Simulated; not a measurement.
The reference is Sn (space group I4_1/amd, No. 141; a = 5.947 Å, c = 3.212 Å).

All numbers come from PBE (PAW, spin-orbit coupling left out), earlier PAW set.

For the base:

```
Item                   Value
-------------------  -------
Lattice parameter a  5.947 Å
```

One thing is altered: every Sn is replaced by Cd; the structure is relaxed again.

Tabulated Pauling electronegativity and covalent radius: Sn 1.96, 1.39 Å; Cd 1.69, 1.44 Å.

### Question
What does the calculation give for the lattice parameter a after the change?

### Answer
The lattice parameter a falls by 0.087 Å to 5.860 Å.

Stability against distortions was not tested. As relaxed here, Cd is a hypothetical phase, not in the database extracts checked.
